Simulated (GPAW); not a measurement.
A series of runs on SrTiO₃ (Pm-3m, 5 atoms in the cell)

```yaml
crystal:
  lattice:
    - [3.99369, 0.00000, 0.00000]
    - [0.00000, 3.99369, 0.00000]
    - [0.00000, 0.00000, 3.99369]
  atoms:
    - { symbol: Sr, position: [0.00000, 0.00000, 0.00000] }
    - { symbol: Ti, position: [0.50000, 0.50000, 0.50000] }
    - { symbol: O, position: [0.50000, 0.00000, 0.50000] }
    - { symbol: O, position: [0.00000, 0.50000, 0.50000] }
    - { symbol: O, position: [0.50000, 0.50000, 0.00000] }
```

Base run A: revPBE, GPAW PAW datasets revPBE (gpaw-data 1.0.1) in GPAW, self-consistent single point.

Its settings: mode = pw; ecut = 900 eV; xc = revPBE; kpts = 4 4 4; mesh shift (steps) = 0 0 0; occupations.name = methfessel-paxton; occupations.width = 0.02 eV; occupations.order = 0; nbands = -4; convergence.density = 1e-05 e/electron; convergence.energy = 1e-05 eV/electron; convergence.bands = -2; symmetry.symmorphic = false; symmetry.tolerance = 0.0005; maxiter = 120.

The starting cell comes from a database of computed structures (which also holds hypothetical and non-ambient phases and stackings), without a prior relaxation at this level. Its lattice was rescaled by a random factor within 2.5 % of one.

A dash stands where there is no value to compare (another energy zero or no entropy term, no result, no spin, no clean gap, or a mesh that misses a band edge, as 3 × 3 × 3 misses the valence band's top at R). 

Run A gave: gap on the mesh (eV) 1.775; k-points 10; ending converged.

Runs:
- B: xc: revPBE → PBE; kpts: 4 4 4 → 1 1 1; potentials: GPAW PAW datasets PBE (gpaw-data 1.0.1) [PBE]
- C: xc: revPBE → PBE; kpts: 4 4 4 → 2 2 2; potentials: GPAW PAW datasets PBE (gpaw-data 1.0.1) [PBE]
- D: xc: revPBE → PBE; kpts: 4 4 4 → 3 3 3; potentials: GPAW PAW datasets PBE (gpaw-data 1.0.1) [PBE]

### Question
What does run B change against A?

### Answer
The run ended unconverged after 120 iterations.

### Question
What does run C change against A?

### Answer
The gap on the mesh goes from 1.775 to 1.388 eV. This is mainly an artefact of the 2 × 2 × 2 mesh, which is too coarse for a converged density. It isn't the effect of PBE against revPBE, whose gaps lie close together at a fixed geometry.

```json
[
 {"run": "A", "gap on the mesh (eV)": "1.775", "k-points": "10", "ending": "converged"},
 {"run": "B", "gap on the mesh (eV)": "–", "k-points": "1", "ending": "not converged"},
 {"run": "C", "gap on the mesh (eV)": "1.388", "k-points": "4", "ending": "converged"},
 {"run": "D", "gap on the mesh (eV)": "–", "k-points": "4", "ending": "converged"}
]
```
